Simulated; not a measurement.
One thermal frame of NiSi2 (fluorite type), cell Si64Ni32, started from the crystal [in the run: it stayed crystalline; mean temperature 1184 K (target 1170 K); density 4.46 g/cm³, volume +8 % from the start crystal's], 1170 K, computed (plane waves, PAW) at several levels on the same positions and k-sampling (one point, (1/4, 1/4, 1/4)); no spin polarisation or spin-orbit coupling.

The frame comes from MD with PBE. The base level is PBE (cutoff 420 eV), whose static pressure on this k-sampling is -1.5 GPa. On the run's last frame a denser k-mesh moved the forces by 0.045 eV/Å rms, the static pressure by -0.38 GPa and the free energy by -4 meV/atom, which is about how far such values are converged. That check is the base level's. Differences between levels on one k-sampling err less than the absolute values. Cutoffs of the other levels: 500 eV for r2SCAN, the files' default (420 eV for most) otherwise. Volume per atom 14.25 Å³.

```tsv
level	static pressure less the base's (GPa)	rms force change from the base (eV/Å)	cost
PBE	0	0	(base)
r2SCAN	…	…	(not compared)
```

Some entries are withheld; supply them.


- r2SCAN, static pressure less the base's (GPa): -4.4
- r2SCAN, rms force change from the base (eV/Å): 0.05

The program is a quantum-chemistry and plane-wave code.
